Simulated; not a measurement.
Start from Pd in the fcc (Cu type) structure (space group Fm-3m, No. 225; relaxed with 0.1 eV smearing).

```
Pd
1.0
    0.00000     1.97266     1.97266
    1.97266     0.00000     1.97266
    1.97266     1.97266     0.00000
Pd
1
Cartesian
  0.00000   0.00000   0.00000
```

Cartesian axes are those of the cell as printed.

Calculations: DFT with PBE, PAW potentials and a 420 eV plane-wave cutoff, no spin-orbit coupling, earlier PAW set.

Before the change:

| Property | Result |
|---|---|
| Shortest interatomic distance | 2.790 Å |
| Pressure | 0.0 GPa |
| Band gap | zero |

Perturbation: the cell is stretched by 0.82 % along z with no lateral relaxation, atoms relaxed at fixed cell.

Task: Predict the new energy relative to the base.

Result: The energy goes up by 0.6 meV/atom.

Task: What happens to the shortest interatomic distance?

Result: The shortest interatomic distance stays 2.790 Å.

Task: Predict the new pressure.

Result: The pressure (mean of the normal stresses, compression positive) goes from zero to -1.3 GPa.

Task: How does this affect the band gap?

Result: The band gap remains zero.

The cells carry an imposed strain or load. Whether these cells are dynamically stable was not tested. The final runs are not spin-polarised.
